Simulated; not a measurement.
A run: KNbO3 with a change (electrons 1.0×10^22 cm⁻³); PBE, without spin-orbit coupling.

Input:

Input:
```yaml
crystal:
  lattice:
    - [3.9926777566, 0, 0]
    - [0, 3.9926777566, 0]
    - [0, 0, 4.2227401742]
  atoms:
    - { symbol: Nb, position: [0.5, 0.5, 0.4586125761] }
    - { symbol: K, position: [0, 0, 0.9409626031] }
    - { symbol: O, position: [0.5, 0.5, 0.8928477749] }
    - { symbol: O, position: [0.5, 0, 0.406788523] }
    - { symbol: O, position: [0, 0.5, 0.406788523] }
basis: { ecutwfc: 420, ecutrho_ratio: 4, xc_grid: 2, fft_grid_basis: typed }
kpoints: { mp_grid: { grid: [12, 12, 11] } }
hamiltonian:
  xc: pbe
  dispersion: none
  pseudopotentials: { kind: paw }
total_charge: -0.673167
scf: { occupations: { method: fermi_dirac, width: 0.0259 }, convergence: { dr2_threshold: 0.0000000005 } }
relax: { f_tol: 0.005, max_steps: 30 }
output: { forces: true, stress: true }
checkpoint: { write: state.ck, write_every: 1000 }
```

Output (explanatory and most iteration lines left out):

```
Relaxation: its limit of steps is 30 (relax.max_steps)
Pseudopotential: Nb, paw, valence charge 13
Pseudopotential: K, paw, valence charge 9
Pseudopotential: O, paw, valence charge 6
Crystal: 5 atoms, lattice volume = 67.317 Å³
Basis set: ecut = 420 eV, 1303 PW (Γ), exchange–correlation on 54×54×60 points (8 copies of the dense FFT grid, shifted against one another)
Bands: 26, of which v1, the nominal top of the filled ones, is band 20 counted from 1 (19 counted from 0)
Symmetry: 8 space group operations
Space group: P4mm (ITA 99), of the structure as read, at distance tolerance 4.1e-5 Å
k-points: 168 of 1584 (time reversal used)
Functional: x = pbe(κ = 0.804, μ = 0.2195149727645171), c = pbe(β = 0.06672455060314922)
SCF iter   1: F=—  HF=-7790.563694 eV  |F-HF|=—  |Δ(HF+E_count)|=         —  Δρ=3.65e-2  dr2=7.27e-1  ethr=1.77e-3  ⟨swp⟩=6.2  Hψ=21512  notcnv=0
SCF iter   2: F=—  HF=-7790.486256 eV  |F-HF|=—  |Δ(HF+E_count)|=   7.74e-2  Δρ=3.14e-2  dr2=4.28e-1  ethr=1.77e-3  ⟨swp⟩=2.3  Hψ=9266  notcnv=0  defer=193
SCF 1 converged in 11 iterations: F = -7790.355342 eV  dr2 = 2.27e-10
relax step   1: F+E_penalty+E_count = -7790.35534205 eV  Δ(F+E_penalty+E_count) = +0.000e0 eV  max|allowed force component| = 2.630e0 eV/Å  Δτ_max = 0.0000 Å  (11 SCF iters, accepted)
Crystal: 5 atoms, lattice volume = 67.317 Å³
SCF iter   1: F=—  HF=-7790.458296 eV  |F-HF|=—  |Δ(HF+E_count)|=         —  Δρ=6.32e-3  dr2=1.46e-2  ethr=3.63e-5  ⟨swp⟩=1.8  Hψ=17369  notcnv=0  defer=189
SCF iter   2: F=—  HF=-7790.456653 eV  |F-HF|=—  |Δ(HF+E_count)|=   1.64e-3  Δρ=2.74e-3  dr2=5.40e-3  ethr=3.59e-5  ⟨swp⟩=2.9  Hψ=7782  notcnv=0  defer=189
SCF 2 converged in 9 iterations: F = -7790.455367 eV  dr2 = 3.58e-11
relax step   2: F+E_penalty+E_count = -7790.45536736 eV  Δ(F+E_penalty+E_count) = -1.000e-1 eV  max|allowed force component| = 1.412e0 eV/Å  Δτ_max = 0.0554 Å  (9 SCF iters, accepted)
Crystal: 5 atoms, lattice volume = 67.317 Å³
SCF iter   1: F=—  HF=-7790.566687 eV  |F-HF|=—  |Δ(HF+E_count)|=         —  Δρ=9.31e-3  dr2=5.82e-2  ethr=1.54e-3  ⟨swp⟩=4.0  Hψ=12909  notcnv=0  defer=161
SCF iter   2: F=—  HF=-7790.557606 eV  |F-HF|=—  |Δ(HF+E_count)|=   9.08e-3  Δρ=5.23e-3  dr2=1.76e-2  ethr=1.43e-4  ⟨swp⟩=2.5  Hψ=8629  notcnv=0  defer=196
SCF 3 converged in 9 iterations: F = -7790.553130 eV  dr2 = 1.33e-10
relax step   3: F+E_penalty+E_count = -7790.55312972 eV  Δ(F+E_penalty+E_count) = -9.776e-2 eV  max|allowed force component| = 6.952e-1 eV/Å  Δτ_max = 0.1037 Å  (9 SCF iters, accepted)
Crystal: 5 atoms, lattice volume = 67.317 Å³
SCF iter   1: F=—  HF=-7790.585771 eV  |F-HF|=—  |Δ(HF+E_count)|=         —  Δρ=6.18e-3  dr2=1.45e-2  ethr=5.79e-4  ⟨swp⟩=4.2  Hψ=12790  notcnv=0  defer=196
SCF iter   2: F=—  HF=-7790.585566 eV  |F-HF|=—  |Δ(HF+E_count)|=   2.05e-4  Δρ=2.23e-3  dr2=2.85e-3  ethr=3.57e-5  ⟨swp⟩=2.3  Hψ=8247  notcnv=0  defer=196
SCF 4 converged in 9 iterations: F = -7790.585534 eV  dr2 = 1.33e-10
relax step   4: F+E_penalty+E_count = -7790.58553402 eV  Δ(F+E_penalty+E_count) = -3.240e-2 eV  max|allowed force component| = 6.255e-3 eV/Å  Δτ_max = 0.0748 Å  (9 SCF iters, accepted)
Crystal: 5 atoms, lattice volume = 67.317 Å³
SCF iter   1: F=—  HF=-7790.584887 eV  |F-HF|=—  |Δ(HF+E_count)|=         —  Δρ=5.86e-5  dr2=7.84e-7  ethr=4.37e-8  ⟨swp⟩=2.1  Hψ=10394  notcnv=0  defer=196
SCF iter   2: F=—  HF=-7790.585537 eV  |F-HF|=—  |Δ(HF+E_count)|=   6.51e-4  Δρ=2.57e-5  dr2=2.17e-7  ethr=1.93e-9  ⟨swp⟩=2.3  Hψ=9225  notcnv=0  defer=196
SCF 5 converged in 5 iterations: F = -7790.585537 eV  dr2 = 4.42e-10
relax step   5: F+E_penalty+E_count = -7790.58553749 eV  Δ(F+E_penalty+E_count) = -3.462e-6 eV  max|allowed force component| = 1.415e-4 eV/Å  Δτ_max = 0.0008 Å  (5 SCF iters, accepted)
SCF converged after 5 iterations
Free energy (F): -7790.585537 eV
Internal energy: -7790.581094 eV  (E = F + TS)
E sigma→0 (E₀):  -7790.583316 eV
Entropy (-TS):   -0.004444 eV (-0.889 meV/atom)
Fermi energy:    10.802303 eV
--- Forces (eV/Å), atoms counted from 1 ---
  atom   1  Nb    -0.00000000    -0.00000000    -0.00001411
  atom   2  K     -0.00000000     0.00000000    -0.00006383
  atom   3  O     -0.00000000     0.00000000    -0.00014139
  atom   4  O      0.00000000    -0.00000000     0.00010982
  atom   5  O      0.00000000     0.00000000     0.00010982
--- Stress (GPa, compression-positive) ---
       -2.283507       0.000000      -0.000000
        0.000000      -2.283507       0.000000
       -0.000000       0.000000     -15.656850
  P = ⅓ Tr σ = -6.7413 GPa (-67.413 kbar)
--- Relaxed structure (5 steps of the walk, 5 accepted, 0 SCFs on fresh bases) ---
  atoms:
    - { symbol: Nb, position: [0.49999999999999994, 0.49999999999999994, 0.42119869999104015] }
    - { symbol: K, position: [-4.0598929950431885e-18, 6.560170602390658e-34, 0.9212049111916615] }
    - { symbol: O, position: [0.49999999999999994, 0.49999999999999994, 0.921202254961003] }
    - { symbol: O, position: [0.49999999999999994, -5.016601048886975e-34, 0.4211970669781476] }
    - { symbol: O, position: [2.9607277528690204e-18, 0.49999999999999994, 0.4211970669781476] }
```

Carriers are added with a uniform compensating background; total energy and stress of such cells depend on the potential's zero and are not compared; many-body gap narrowing is missing at this level. Stability against distortions was not tested. The cell was made from KNbO3 (space group P4mm, No. 99) by this change: electrons 1.0×10^22 cm⁻³. This is not the structure that KNbO3 has at room temperature and ambient pressure.
